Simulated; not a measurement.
The parent structure is AlRu in the CsCl type structure (space group Pm-3m, No. 221; a = 2.9763 Å).

Structures relaxed with PBEsol/PAW, no spin-orbit coupling.

Base:

Simulated powder pattern, Cu Kα1, λ = 1.54056 Å (kinematic, ideal powder, no thermal factors, no anomalous dispersion; the 10 strongest lines at most, above 2 %, up to 2θ = 90°):

| 2θ (°) | I/Imax (%) | hkl |
|---|---|---|
| 30.00 | 47 | (100) |
| 42.94 | 100 | (110) |
| 53.26 | 12 | (111) |
| 62.34 | 16 | (200) |
| 70.72 | 15 | (210) |
| 78.68 | 32 | (211) |

The change: full substitution Al → P; the structure is relaxed again.

Q: How do the reflections move or split?

A: 
Simulated powder pattern, Cu Kα1, λ = 1.54056 Å (kinematic, ideal powder, no thermal factors, no anomalous dispersion; the 10 strongest lines at most, above 2 %, up to 2θ = 90°):

```
2θ (°)  I/Imax (%)    hkl
------  ----------  -----
30.63           41  (100)
43.86          100  (110)
54.44           10  (111)
63.77           16  (200)
72.39           13  (210)
80.62           32  (211)
```

The indices refer to each structure's own conventional cell; one index is shown for lines that coincide.

No phonon test of stability was made. As relaxed here, RuP is a hypothetical phase, not in the database extracts checked. The final runs are not spin-polarised. An odd electron count without spin: RuP and AlRu. RuP has a high density of states at the Fermi level and may be magnetic at this level.
